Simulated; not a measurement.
The reference is AlN in the wurtzite structure (space group P6_3mc, No. 186).

```xyz
4
Lattice="3.1303 0.0000 0.0000 -1.5651 2.7109 0.0000 0.0000 0.0000 5.0181" Properties=species:S:1:pos:R:3 pbc="T T T"
Al     1.5651     0.9036     0.0169
Al     0.0000     1.8073     2.5260
N      1.5651     0.9036     3.1204
N      0.0000     1.8073     0.6114
```

Cartesian axes are those of the cell as printed.

The values are results of Kohn–Sham DFT with the PBE functional, run with PAW and 420 eV plane waves, no SOC, not measurements.

Strains are applied to the cell and any free atomic positions relax; under biaxial strain the out-of-plane vector relaxes too.

One change was made to it. Results:

The pressure (mean of the normal stresses, compression positive) goes from zero to -6.11 GPa; the valence-band top at Γ (three highest levels, from the VBM) goes from 0.00, -0.20, -0.20 eV to 0.00, -0.45, -0.45 eV.

### Question
Which of these changes matches the shifts?
A) strain tensor (xx, yy, zz, yz, xz, xy) = (+0.92, −0.57, −0.47, −0.69, +1.22, −0.91) %
B) isotropic strain −1.36 %
C) biaxial strain +2.26 %, plane normal [001], relaxed out of plane
D) biaxial strain +0.66 %, plane normal [001], relaxed out of plane

### Answer
C, biaxial strain +2.26 %, plane normal [001], relaxed out of plane. For comparison, the valence-band top at Γ in the other runs: biaxial strain +0.66 %, plane normal [001], relaxed out of plane gives 0.00, -0.28, -0.28 eV; isotropic strain −1.36 % gives 0.00, -0.22, -0.22 eV; strain tensor (xx, yy, zz, yz, xz, xy) = (+0.92, −0.57, −0.47, −0.69, +1.22, −0.91) % gives 0.00, -0.20, -0.38 eV.

The levels and masses belong to the bands next to the band gap. Stability against distortions was not tested.
